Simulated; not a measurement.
Results of RPBE (plane waves, PAW) for CsCl-type AuZn (cubic form, which distorts at low temperature).

The input as run:

Input:
```yaml
crystal:
  lattice:
    - [3.2832297944, 0.0, 0.0]
    - [0.0, 3.2832297944, 0.0]
    - [0.0, 0.0, 3.2832297944]
  atoms:
    - { symbol: Zn, position: [0.5, 0.5, 0.5] }
    - { symbol: Au, position: [0.0, 0.0, 0.0] }
basis:
  ecutwfc: 520
  ecutrho_ratio: 4
  xc_grid: 2
kpoints:
  mp_grid: { grid: [18, 18, 18] }
hamiltonian:
  xc: rpbe
  dispersion: none
  pseudopotentials: { kind: paw }
scf:
  occupations: { method: fermi_dirac, width: 0.05 }
  convergence: { dr2_threshold: 0.0000000002 }
output:
  forces: true
  stress: true
  eigenvalues: true
```

### Question
How many irreducible k-points, plane waves at Γ does the program set up, and what pressure does the run end with?

### Answer
220 irreducible k-points, 949 plane waves at Γ; P = -4.99 GPa, so the cell is stretched on average and its volume would shrink at this level.

Output (set-up and result lines):

```
Crystal: 2 atoms, lattice volume = 35.392 Å³
Basis set: ecut = 520 eV, 949 PW (Γ), exchange–correlation on 50×50×50 points (8 copies of the dense FFT grid, shifted against one another)
Bands: 20, of which v1, the nominal top of the filled ones, is band 16 counted from 1 (15 counted from 0)
Symmetry: 48 space group operations
Space group: Pm-3m (ITA 221), of the structure as read, at distance tolerance 3.3e-5 Å
k-points: 220 of 5832
Functional: x = rpbe, c = pbe(β = 0.06672455060314922)
SCF iter   1: F=—  HF=-16488.316417 eV  |F-HF|=—  |Δ(HF+E_count)|=         —  Δρ=5.58e-3  dr2=9.91e-3
SCF iter   2: F=—  HF=-16488.315116 eV  |F-HF|=—  |Δ(HF+E_count)|=   1.30e-3  Δρ=1.85e-3  dr2=1.38e-3
  ...
SCF iter   7: F=—  HF=-16488.314753 eV  |F-HF|=—  |Δ(HF+E_count)|=   1.23e-8  Δρ=1.69e-6  dr2=4.52e-10
SCF iter   8: F=-16488.314753 eV  HF=-16488.314753 eV  |F-HF|=3.64e-12  |Δ(HF+E_count)|=  6.55e-11  Δρ=2.37e-7  dr2=8.15e-12
SCF 1 converged in 8 iterations: F = -16488.314753 eV  dr2 = 8.15e-12
SCF converged after 8 iterations
Free energy (F): -16488.314753 eV
Internal energy: -16488.310772 eV  (E = F + TS)
E sigma→0 (E₀):  -16488.312763 eV
Fermi energy:    14.538591 eV
--- Forces (eV/Å), atoms counted from 1 ---
  atom   1  Zn     0.00000000    -0.00000000     0.00000000
  atom   2  Au    -0.00000000     0.00000000     0.00000000
--- Stress (GPa, compression-positive) ---
       -4.987530       0.000000       0.000000
        0.000000      -4.987530       0.000000
        0.000000       0.000000      -4.987530
  P = ⅓ Tr σ = -4.9875 GPa (-49.875 kbar)
```

The cell is one volume of an energy–volume scan, off the minimum.

The PAW data were made under PBE.

Note: the cell is over a tenth larger than the published one: part of that is the stretch set by the scan, as the negative pressure shows, and not RPBE's own overestimate of the volume. Note: symmetry holds this phase in the static calculation, where it need not be a minimum.

The result took very roughly 15 core-seconds.

The program is a quantum-chemistry and plane-wave code.
